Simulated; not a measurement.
For YSi₂ (model structure, started from the C54 type, Fddd, No. 70, 6 atoms in the cell), PBEsol (plane waves, PAW) gives:

```
Property                              Value
---------------------------  --------------
equilibrium volume per atom   19.18 Å³/atom
enthalpy of formation        -0.386 eV/atom
```

Q: What does PBE-D3(BJ) (PAW) give for the same quantities?

A: 
- equilibrium volume per atom: 19.08 Å³/atom (falls by 0.5 %)
- formation enthalpy: -0.384 eV/atom (moves by +0.002 eV/atom)

Changes are worked out from the printed values.

Unless a cell is named, each level is at its own relaxed cell (PBEsol 19.18, PBE-D3(BJ) 19.08 Å³/atom).

The program's density-functional and Hartree–Fock values are scalar-relativistic unless marked +SOC, with PAW data made under PBE.

A model structure was made by putting elements into a prototype or built by hand; it is no filed structure, need not be a known phase, and can be a saddle point held by its symmetry.
